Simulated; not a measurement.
The parent structure is GaN in the wurtzite structure (space group P6_3mc, No. 186; a = 3.219 Å, c = 5.244 Å).

(Cell as relaxed with PBE.)

Levels (PAW, earlier PAW set): PBE (420 eV, no SOC); r2SCAN (500 eV, spin-orbit coupling left out).

Each level relaxes its own structure.

```
base                      PBE    r2SCAN
-------------------  --------  --------
volume per atom      11.76 Å³  11.37 Å³
lattice parameter a   3.219 Å   3.183 Å
band gap              1.71 eV   2.35 eV
```

The change: In takes the place of Ga on all its sites, then cell and atoms are relaxed.

```tsv
quantity	PBE	r2SCAN
volume per atom	16.07 Å³	15.60 Å³
c/a ratio	1.616	1.613
```

PBE's volume per atom lies 0.47 Å³ above r2SCAN's (3.0 %); PBE's c/a ratio lies 0.003 above r2SCAN's. Neither level is exact; r2SCAN is the comparison here, not a measurement.

No phonon test of stability was made. All final runs are without spin polarisation.
